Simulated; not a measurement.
Take a 20-atom supercell of PbTiO3 (space group P4mm, No. 99) at its relaxed geometry as the base.

```
PbTiO3
1.0
    3.83842    -3.83842    -4.78436
   -3.83842     3.83842    -4.78436
    3.83842     3.83842     4.78436
Ti Pb O
4 4 12
Cartesian
  1.91921   1.91921  -2.48225
  1.91921   1.91921   2.30211
 -1.91921   1.91921  -2.48225
  1.91921  -1.91921  -2.48225
  0.00000   0.00000  -4.59207
  0.00000   0.00000  -9.37643
  3.83842   0.00000  -4.59207
  0.00000   3.83842  -4.59207
  1.91921   1.91921  -0.74238
  1.91921   1.91921  -5.52674
  1.91921  -1.91921  -5.52674
 -1.91921   1.91921  -5.52674
  1.91921   0.00000  -3.01461
 -1.91921   3.83842  -3.01461
  1.91921   3.83842   1.76974
  1.91921   3.83842  -3.01461
  0.00000   1.91921  -3.01461
  3.83842  -1.91921  -3.01461
  3.83842   1.91921  -3.01461
  3.83842   1.91921   1.76974
```

Calculations: PBE, PAW, 420 eV (no spin-orbit coupling), earlier PAW set.

One neutral defect a cell, atoms relaxed at fixed cell.

One change was made to it. Results:

| quantity | base | after |
|---|---|---|
| gap of the supercell | 1.98 eV | zero |
| largest displacement of a host atom from its site in the perfect cell | – | 0.55 Å |
| pressure | 0.0 GPa | 2.4 GPa |
| total moment of the cell | – | 0.2 μB |

Problem. What was done to the base?
A. Pb on a Ti site (antisite), symmetric start
B. Li interstitial (started 1.92 Å from the nearest host atom)
C. O vacancy, symmetric start
D. Ti on a Pb site (antisite), symmetric start

Solution. B, Li interstitial (started 1.92 Å from the nearest host atom). For comparison, the largest displacement of a host atom from its site in the perfect cell in the other runs: O vacancy, symmetric start gives 0.13 Å; Ti on a Pb site (antisite), symmetric start gives 0.09 Å; Pb on a Ti site (antisite), symmetric start gives 0.37 Å.

The magnetic state is the one reached from the starting moments; the real material's order can differ, and small cells can't hold many antiferromagnetic ones. In so small a cell the defect repeats every few ångströms: this is an ordered compound, not a dilute defect. A case with no gap was solved on a k-mesh chosen for an insulator, which is coarse for it. Defects with a symmetric start kept the site's symmetry and may sit on a saddle; the others started slightly shaken. Spin-orbit coupling, missing from the scalar runs, can matter with Pb. Starting moments died away, wholly or in part, for O vacancy and Pb on a Ti site (antisite); another magnetic solution may exist. No Hubbard U is applied, and correlation can decide whether such a compound is a metal. Spin-polarised in the final run: Li interstitial (started 1.92 Å from the nearest host atom), O vacancy, Ti on a Pb site (antisite) and Pb on a Ti site (antisite); the other runs are not.
